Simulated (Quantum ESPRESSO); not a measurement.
Quantum ESPRESSO 7.5, DFT, PBE, plane waves, SSSP 1.1.2 efficiency PBE: W(110) slab of 3 layers, 1x1, unrelaxed, 3 atoms. Basis and mesh were picked for this test and aren't claimed converged.

* **cell**: 3.17, 2.74, 20.48 Å; 90, 90, 54.7°
* **task**: scf
* **k mesh**: 9×9×1
* **ecutwfc**: 45 Ry
* **ecutrho**: 360 Ry
* **occupations**: smearing
* **smearing**: mv
* **degauss**: 0.02 Ry
* **conv_thr**: 3e-09 Ry
* **tprnfor**: true
* **tstress**: false
* **k-point pools (-nk)**: 4
* **diagonalization**: david (default)
* **k-points computed**: 25
* **bands**: 25
* **electrons**: 42
* **G-vectors of the density**: 112915
* **FFT grid**: 40×32×240
* **symmetry operations**: 8

Settings of this run: mixing_mode = TF, mixing_beta = 0.4, mixing_ndim = 8; 8 ranks.

| SCF iteration | band solver's avg # of iterations (first pass) | estimated scf accuracy (Ry) |
|---|---|---|
| 1 | 2.0 | 0.45352101 |
| 2 | 1.0 | 0.22493498 |
| 3 | 2.0 | 0.02666387 |
| 4 | 1.6 | 0.01865920 |
| 5 | 3.0 | 0.00889344 |
| 6 | 3.4 | 0.00412484 |
| 7 | 3.3 | 0.00502892 |
| 8 | 2.0 | 0.00219512 |
| 9 | 2.2 | 0.00151275 |
| 10 | 1.6 | 0.00121341 |
| 11 | 2.3 | 0.00084470 |
| 12 | 2.1 | 0.00070862 |
| 13 | 1.8 | 0.00051385 |
| 14 | 1.3 | 0.00041451 |
| 15 | 1.4 | 0.00026303 |
| 16 | 1.4 | 0.00018682 |
| 17 | 2.0 | 0.00007145 |
| 18 | 2.5 | 0.00003114 |
| 19 | 2.1 | 0.00001281 |
| 20 | 2.7 | 0.00000247 |
| 21 | 2.9 | 0.00000107 |
| 22 | 2.7 | 0.00000023 |
| 23 | 3.2 | 0.00000009 |
| 24 | 3.2 | 0.00000001 |
| 25 | 3.6 | 1.6E-09 |

It converged after 25 SCF iterations.

Task: Which change of one setting makes this cycle converge in far fewer steps?

Result: This is not unique; one that fits is mixing_mode = plain (12 SCF iterations), all else kept. The other changes of this size gave: mixing_beta = 1 (18); mixing_mode = local-TF (18); mixing_beta = 0.7 (21); mixing_beta = 0.2 (41); mixing_beta = 0.1 (66). The first change moves the result by: energy equal as printed, forces (largest component) 1.1 meV/Å. Counts are of single runs.
